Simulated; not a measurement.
System: spinel ZnAl2O4. Method: r²SCAN+rVV10 (PAW).

Run with plane-wave cutoff 560 eV, 8×8×8 k mesh, Fermi–Dirac smearing 0.01 eV, scalar-relativistic PAW data made under PBE.

Shape and atoms are relaxed at each volume.

The direct gap at Γ against volume; x = 100 ln(V/9.358 Å³). One gap is withheld.

```csv
V (Å³/atom),x,gap (eV)
8.984,-4.08,5.084
9.171,-2.02,4.924
9.358,0.00,4.768
9.545,1.98,4.616
9.732,3.92,?
```

Problem. Fit a straight line to the rows shown, give the volume deformation potential and predict the withheld gap.

Solution. Means of the 4 rows: x̄ = -1.030, ȳ = 4.8480 eV. Σ(x − x̄)(y − ȳ) = -1.5758 and Σ(x − x̄)² = 20.404, so the slope is -0.0772 eV per unit of x, and dE_g/d ln V = -7.7 eV. At x = 3.92: 4.8480 + (-0.0772) × (3.92 − (-1.030)) = 4.466 eV. The run gives 4.468 eV, 0.002 eV above the line.

Note: the bulk modulus comes from volumes at which shape and atoms were relaxed.

The program is an electronic-structure code.
